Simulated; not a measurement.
```yaml
crystal:
  lattice:
    - [4.02460, 0.00000, 0.00000]
    - [0.00000, 4.02460, 0.00000]
    - [0.00000, 0.00000, 33.82572]
  atoms:
    - { symbol: Pb, position: [0.00000, 0.00000, 0.99934] }
    - { symbol: O, position: [0.50000, 0.50000, 0.99994] }
    - { symbol: Zr, position: [0.50000, 0.50000, 0.06374] }
    - { symbol: O, position: [0.50000, 0.00000, 0.06377] }
    - { symbol: O, position: [0.00000, 0.50000, 0.06377] }
    - { symbol: Pb, position: [0.00000, 0.00000, 0.12665] }
    - { symbol: O, position: [0.50000, 0.50000, 0.12683] }
    - { symbol: Zr, position: [0.50000, 0.50000, 0.19046] }
    - { symbol: O, position: [0.50000, 0.00000, 0.19043] }
    - { symbol: O, position: [0.00000, 0.50000, 0.19043] }
    - { symbol: Pb, position: [0.00000, 0.00000, 0.25394] }
    - { symbol: O, position: [0.50000, 0.50000, 0.25394] }
    - { symbol: Zr, position: [0.50000, 0.50000, 0.31741] }
    - { symbol: O, position: [0.50000, 0.00000, 0.31744] }
    - { symbol: O, position: [0.00000, 0.50000, 0.31744] }
    - { symbol: Pb, position: [0.00000, 0.00000, 0.38122] }
    - { symbol: O, position: [0.50000, 0.50000, 0.38104] }
    - { symbol: Zr, position: [0.50000, 0.50000, 0.44414] }
    - { symbol: O, position: [0.50000, 0.00000, 0.44410] }
    - { symbol: O, position: [0.00000, 0.50000, 0.44410] }
    - { symbol: Pb, position: [0.00000, 0.00000, 0.50853] }
    - { symbol: O, position: [0.50000, 0.50000, 0.50793] }
    - { symbol: Sn, position: [0.50000, 0.50000, 0.56945] }
    - { symbol: O, position: [0.50000, 0.00000, 0.57054] }
    - { symbol: O, position: [0.00000, 0.50000, 0.57054] }
    - { symbol: Sr, position: [0.00000, 0.00000, 0.63136] }
    - { symbol: O, position: [0.50000, 0.50000, 0.63105] }
    - { symbol: Sn, position: [0.50000, 0.50000, 0.69249] }
    - { symbol: O, position: [0.50000, 0.00000, 0.69254] }
    - { symbol: O, position: [0.00000, 0.50000, 0.69254] }
    - { symbol: Sr, position: [0.00000, 0.00000, 0.75394] }
    - { symbol: O, position: [0.50000, 0.50000, 0.75394] }
    - { symbol: Sn, position: [0.50000, 0.50000, 0.81539] }
    - { symbol: O, position: [0.50000, 0.00000, 0.81533] }
    - { symbol: O, position: [0.00000, 0.50000, 0.81533] }
    - { symbol: Sr, position: [0.00000, 0.00000, 0.87651] }
    - { symbol: O, position: [0.50000, 0.50000, 0.87682] }
    - { symbol: Sn, position: [0.50000, 0.50000, 0.93842] }
    - { symbol: O, position: [0.50000, 0.00000, 0.93733] }
    - { symbol: O, position: [0.00000, 0.50000, 0.93733] }
```

Values marked by level come from PBE (plane waves to 420 eV, PAW); HSE06 (plane waves to 420 eV, PAW). Geometries and values that name no level are of the first. Scalar-relativistic, without spin–orbit coupling; with elements this heavy it can move edges by tenths of an eV. Its k-point mesh 6×6×1, Fermi–Dirac width 0.01 eV. HSE06 ran on meshes of its own (5×5×5); its edges and gaps are taken over the mesh and over extra points off it, mostly where PBE has its edges.

Q: This cell holds two materials in layers. Name them, and give its gap and band alignment.

A: A (001) superlattice of 4 unit cells of PbZrO3 and 4 of SrSnO3 (both in the cubic perovskite type), in-plane lattice that of KTaO3; the first cation plane of SrSnO3 is replaced by that of PbZrO3, so both interfaces are alike; the cell holds Pb5O24Zr4Sn4Sr3 (PbZrO3 and SrSnO3 held in this type, which need not be the stable form; untilted and non-polar, as the cell's symmetry holds it, where a distortion can lie lower). Offsets are the edge of SrSnO3 less that of PbZrO3.
```
Item                                                                                       Value
-------------------------------------------------------------------------  ---------------------
strain of bulk PbZrO3 held on this lattice, in plane and along the normal  -3.86 %, then +2.66 %
strain of bulk SrSnO3 held on this lattice, in plane and along the normal  -2.01 %, then +1.18 %
PBE gap of the superlattice over the mesh and listed points off it                       1.71 eV
valence offset, SrSnO3 less PbZrO3 (PBE)                                                -0.06 eV
valence offset, SrSnO3 less PbZrO3 (HSE06 edges on the PBE line-up)                     -0.51 eV
```
